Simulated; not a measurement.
What Se interstitial (started 2.70 Å from the nearest host atom) does to Bi2Se3

Start from a 15-atom supercell of Bi₂Se₃ in the Bi2Te3 type structure (space group R-3m, No. 166; a = 4.1443 Å, c = 28.4480 Å (hexagonal axes)) at its relaxed geometry.

It is then changed as follows: one Se atom is added in an open site, starting 2.70 Å from the nearest host atom, atoms relaxed at fixed cell, starting from a slightly rattled geometry.

Computed with plane-wave PAW DFT at the PBE-D3(BJ) level (unnamed code 420 eV), scalar-relativistic without spin-orbit coupling. Γ-centred 3×4×4 mesh, Fermi–Dirac width 0.01 eV.

Final site of the added atom: 6 Se at 2.81–3.00 Å and 2 Bi at 2.87 Å

The cell is small, so the values are those of an ordered compound at a high defect concentration; dilute-limit values will differ. Seeded moments were not kept for Se interstitial (started 2.70 Å from the nearest host atom). The defect cell is spin-polarised and ends with 0.0 μB.
